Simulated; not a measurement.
KNbO3: Mo on a Nb site, symmetric start

The reference is a 20-atom supercell of KNbO3 in the cubic perovskite structure (space group Pm-3m, No. 221; a = 3.9865 Å) at its relaxed geometry.

The change: a neutral Mo on a Nb site, symmetric start, atoms relaxed at fixed cell.

Level of theory: DFT with PBEsol, PAW potentials and a 420 eV plane-wave cutoff, scalar-relativistic without spin-orbit coupling. k-mesh 4×4×4 (Γ-centred); smearing 0.01 eV (Fermi–Dirac).

```tsv
quantity	base	changed	shift
gap of the supercell	1.53 eV	zero	–
energy gained by relaxation	–	0.14 eV	–
largest displacement of a host atom from its site in the perfect cell	–	0.04 Å	–
mean distance from the defect site to its nearest host atoms	1.99 Å	1.95 Å	-0.04 Å
```

Final structure:

```yaml
crystal:
  lattice:
    - [3.98649, -3.98649, -3.98649]
    - [-3.98649, 3.98649, -3.98649]
    - [3.98649, 3.98649, 3.98649]
  atoms:
    - { symbol: K, position: [0.50000, 0.50000, 0.00000] }
    - { symbol: K, position: [0.00000, 0.00000, 0.00000] }
    - { symbol: K, position: [0.00000, 0.50000, 0.50000] }
    - { symbol: K, position: [0.50000, 0.00000, 0.50000] }
    - { symbol: Mo, position: [0.50000, 0.50000, 0.50000] }
    - { symbol: Nb, position: [0.00000, 0.00000, 0.50000] }
    - { symbol: Nb, position: [0.00000, 0.50000, 0.00000] }
    - { symbol: Nb, position: [0.50000, 0.00000, 0.00000] }
    - { symbol: O, position: [0.25483, 0.50000, 0.25483] }
    - { symbol: O, position: [0.75000, 0.00000, 0.25000] }
    - { symbol: O, position: [0.74517, 0.50000, 0.74517] }
    - { symbol: O, position: [0.25000, 0.00000, 0.75000] }
    - { symbol: O, position: [0.74517, 0.74517, 0.50000] }
    - { symbol: O, position: [0.25483, 0.25483, 0.50000] }
    - { symbol: O, position: [0.25000, 0.75000, 0.00000] }
    - { symbol: O, position: [0.75000, 0.25000, 0.00000] }
    - { symbol: O, position: [0.50000, 0.25483, 0.25483] }
    - { symbol: O, position: [0.00000, 0.75000, 0.25000] }
    - { symbol: O, position: [0.00000, 0.25000, 0.75000] }
    - { symbol: O, position: [0.50000, 0.74517, 0.74517] }
```

The magnetic state is the one reached from the starting moments; the real material's order can differ, and small cells can't hold many antiferromagnetic ones. In so small a cell the defect repeats every few ångströms: this is an ordered compound, not a dilute defect. The mesh was chosen for an insulator and is coarse for the gapless case. The defect started on the symmetric site and kept its symmetry, so it may sit on a saddle. Seeded moments were not kept for Mo on a Nb site. No Hubbard U is applied, and correlation can decide whether such a compound is a metal. Many cubic perovskites are stable only at high temperature; tilts and polar distortions were not tested. The defect cell is spin-polarised and ends with 0.3 μB, a fractional moment that hangs on the mesh and smearing. This is not the structure that KNbO3 has at room temperature and ambient pressure.
